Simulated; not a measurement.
Substrate model: alpha-Al2O3(0001), fully hydroxylated, (sqrt3 x sqrt3)R30 cell, 3 oxygen layers, lowest OH layer fixed; cell 8.3 x 8.3 Å at 120°; about 4 Å thick over the host's atoms, 18 atoms held. Computed with PBE-D3(BJ) (plane waves to 420 eV, PAW). k mesh 1 x 1 x 1. The slab states were run without spin polarisation. Results hold for this slab, coverage and mesh. Energies are static: no zero-point or thermal part. Each state was relaxed from one prepared geometry.

One AlH3 a cell is brought to alpha-Al2O3(0001). Relaxed result near the molecule:

```
atom     x (Å)  y (Å)  z (Å)
------  ------  -----  -----
O(0)    -6.457  5.477  6.141
O(3)    -3.965  4.395  6.540
O(7)    -4.033  1.281  6.146
O(8)    -6.460  2.828  6.164
H(48)   -6.342  5.273  7.106
H(51)   -3.222  4.984  6.816
H(52)   -5.915  0.204  7.029
H(53)   -8.557  4.379  7.102
H(54)   -1.386  4.759  6.973
H(55)   -4.562  2.086  6.263
H(56)   -6.544  2.887  7.129
Al(a0)  -4.542  3.985  8.339
H(a1)   -3.251  4.482  9.145
H(a2)   -5.884  4.913  8.492
H(a3)   -5.023  2.455  8.425
```

**Question.** What is the adsorption energy against the free AlH3 and the slab before, and how much of it is dispersion?

**Answer.** -1.26 eV (negative: bound); the D3 term gives -0.37 eV of it. Bonds to the surface: O(3)-Al(a0) 1.93 Å.

Here AlH3 is the monomer.
